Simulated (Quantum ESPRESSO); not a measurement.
Input and output of a self-consistent single point for AgGaSe₂ (I-42d, 8 atoms in the cell) (Quantum ESPRESSO).

Method of the run: PBE, PSlibrary ultrasoft (PBE) pseudopotentials (plane waves; Quantum ESPRESSO).

The change in words: lattice scaled by 0.98. Reference geometry:
```yaml
crystal:
  lattice:
    - [-2.95127, 2.95127, 5.36058]
    - [2.95127, -2.95127, 5.36058]
    - [2.95127, 2.95127, -5.36058]
  atoms:
    - { symbol: Ga, position: [0.50000, 0.50000, 0.00000] }
    - { symbol: Ga, position: [0.25000, 0.75000, 0.50000] }
    - { symbol: Ag, position: [0.00000, 0.00000, 0.00000] }
    - { symbol: Ag, position: [0.75000, 0.25000, 0.50000] }
    - { symbol: Se, position: [0.87500, 0.83500, 0.46000] }
    - { symbol: Se, position: [0.16500, 0.62500, 0.04000] }
    - { symbol: Se, position: [0.37500, 0.41500, 0.54000] }
    - { symbol: Se, position: [0.58500, 0.12500, 0.96000] }
```

Reference input (self-consistent single point, DFT, PBE, plane waves, PSlibrary ultrasoft (PBE) pseudopotentials): ecutwfc = 70 Ry; ecutrho = 420 Ry; occupations = smearing; smearing = fd; degauss = 0.00147 Ry; K_POINTS = automatic 3 3 3 0 0 0; conv_thr = 1e-09 Ry; mixing_beta = 0.5. This run's input differs from it in these lines:

```diff
@@ -27,14 +27,14 @@
 CELL_PARAMETERS angstrom
-  -2.95127300     2.95127300     5.36057600
-   2.95127300    -2.95127300     5.36057600
-   2.95127300     2.95127300    -5.36057600
+  -2.89224800     2.89224800     5.25336400
+   2.89224800    -2.89224800     5.25336400
+   2.89224800     2.89224800    -5.25336400
 ATOMIC_POSITIONS bohr
-Ga    0.00000000    0.00000000   10.13002051
-Ga    5.57709769    0.00000000    5.06501025
+Ga    0.00000000    0.00000000    9.92741919
+Ga    5.46555660    0.00000000    4.96370960
 Ag    0.00000000    0.00000000    0.00000000
-Ag    0.00000000    5.57709769    5.06501025
-Se    2.34238103    2.78854885   12.66252564
-Se    2.78854885   -2.34238103    7.59751538
-Se    3.23471666    2.78854885    2.53250513
-Se    2.78854885    7.91947872   -2.53250513
+Ag    0.00000000    5.46555660    4.96370960
+Se    2.29553377    2.73277830   12.40927399
+Se    2.73277830   -2.29553377    7.44556439
+Se    3.17002283    2.73277830    2.48185480
+Se    2.73277830    7.76109038   -2.48185480
 K_POINTS automatic
```

Output (repeated stretches shortened):

```
     Self-consistent Calculation

     iteration #  1     ecut=    70.00 Ry     beta= 0.50

     Threshold (ethr) on eigenvalues was too large:
     Diagonalizing with lowered threshold

     total energy              =    -584.74427604 Ry
     estimated scf accuracy    <       0.15823755 Ry

     iteration #  2     ecut=    70.00 Ry     beta= 0.50

     total energy              =    -584.77035825 Ry
     estimated scf accuracy    <       0.02117264 Ry

     iteration #  3     ecut=    70.00 Ry     beta= 0.50

     total energy              =    -584.78190662 Ry
     estimated scf accuracy    <       0.00660971 Ry

   [... 7 blocks of this kind left out ...]

     iteration # 11     ecut=    70.00 Ry     beta= 0.50
     c_bands:  4 eigenvalues not converged

     total energy              =    -584.78409618 Ry
     estimated scf accuracy    <       0.00000005 Ry

     iteration # 12     ecut=    70.00 Ry     beta= 0.50
     End of self-consistent calculation

     the Fermi energy is     7.9914 ev

!    total energy              =    -584.78409619 Ry
     estimated scf accuracy    <          6.0E-10 Ry
     smearing contrib. (-TS)   =      -0.00000000 Ry
     internal energy E=F+TS    =    -584.78409619 Ry

     convergence has been achieved in  12 iterations

     Forces acting on atoms (cartesian axes, Ry/au):

     atom    1 type  1   force =     0.00000000    0.00000000    0.00000000
     atom    2 type  1   force =     0.00000000    0.00000000   -0.00000000
     atom    3 type  2   force =    -0.00000000   -0.00000000    0.00000000
     atom    4 type  2   force =    -0.00000000    0.00000000    0.00000000
     atom    5 type  3   force =     0.04381761    0.00000000    0.00000000
   [... lines left out ...]

     Total force =     0.087635     Total SCF correction =     0.000020

          total   stress  (Ry/bohr**3)                   (kbar)     P=      132.12
   0.00091689   0.00000000   0.00000000          134.88        0.00        0.00
   0.00000000   0.00091689   0.00000000            0.00      134.88        0.00
   0.00000000   0.00000000   0.00086068            0.00        0.00      126.61

   JOB DONE.
```

The run converged in 12 iterations. Against the reference run the free energy goes up by 87.6 meV/atom, the pressure goes from 7.37 to 13.21 GPa, the largest force goes from 0.870 to 1.127 eV/Å and the gap on the mesh goes from 0.686 to 0.905 eV. The full log also holds: “c_bands:  4 eigenvalues not converged”.

The starting cell has typed, rounded lattice constants, without a prior relaxation at this level. Its lattice was rescaled by a random factor within 2.5 % of one. For this run, on top of that: lattice scaled by 0.98. With a pressure of about 13 GPa the cell is away from its equilibrium volume at this level. Forces in this geometry exceed 1 eV/Å.

Cost on one core of a shared machine: roughly 4 min.
